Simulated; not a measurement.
Given:

```
CELL_PARAMETERS angstrom
      4.60846    -0.03180     0.00000
     -2.33177     4.00694     0.00000
      0.00000     0.00000     7.50071
ATOMIC_POSITIONS crystal
  Mg 0.66732 0.33337 0.00080
  Mg 0.33268 0.66663 0.50080
  Te 0.66282 0.33325 0.62440
  Te 0.33718 0.66675 0.12440
```

No spin polarisation.

A single point on MgTe with a change (tensor shear ε_xy = −0.69 %), its geometry relaxed with PBE.

Method: DFT with r2SCAN, PAW potentials and a 500 eV plane-wave cutoff, no SOC. Settings: 8×8×5 k-points, 0.05 eV Fermi–Dirac smearing.

Predict the electron mass and width of the top valence band.


```json
{
 "electron_mass": "0.18 mₑ along z, 0.20 mₑ across (at Γ)",
 "width_of_the_top_valence_band": "1.19 eV"
}
```

Single points use the geometry relaxed with PBE. With Te present, leaving out spin-orbit coupling can change the band edges. The levels and masses belong to the bands next to the band gap. The cells carry an imposed strain or load. Masses are band curvatures over ±0.01 Å⁻¹ around the edge. Whether these cells are dynamically stable was not tested. The cell was made from MgTe in the wurtzite structure (space group P6_3mc, No. 186) by this change: tensor shear ε_xy = −0.69 %.
